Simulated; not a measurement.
Where the default PAW files enter, the runs use the earlier of the program's two default sets.

Here is the system:

```yaml
crystal:
  lattice:
    - [5.13396, 0.00000, 0.00000]
    - [2.56698, 4.83802, 0.00000]
    - [2.56698, -1.36200, 4.23239]
  atoms:
    - { symbol: Li, position: [0.43356, 0.84966, 0.28322] }
    - { symbol: Li, position: [0.43356, 0.34966, 0.78322] }
    - { symbol: Ta, position: [0.00109, 0.99837, 0.99946] }
    - { symbol: Ta, position: [0.00109, 0.49837, 0.49946] }
    - { symbol: O, position: [0.51896, 0.70551, 0.61431] }
    - { symbol: O, position: [0.16122, 0.70551, 0.22447] }
    - { symbol: O, position: [0.90880, 0.70551, 0.86673] }
    - { symbol: O, position: [0.16122, 0.20551, 0.11431] }
    - { symbol: O, position: [0.90880, 0.20551, 0.72447] }
    - { symbol: O, position: [0.51896, 0.20551, 0.36673] }
```

Space group of this cell: R3c. The cell is taken as given; by r2SCAN its mean pressure is -1.0 GPa.

Transport runs along the normal of the first two printed cell vectors, the (101) plane of the conventional cell.

The gap is the functional's own, uncorrected, and κ follows it; spin-orbit coupling is left out. Mid-gap means the computed energy nearest the middle.

Task: Compute, with r2SCAN, the band gap and the smallest decay constant κ at mid-gap.

Result: Gap 4.36 eV on a 8×8×8 mesh; κ = 0.420 1/Å, at the zone centre.
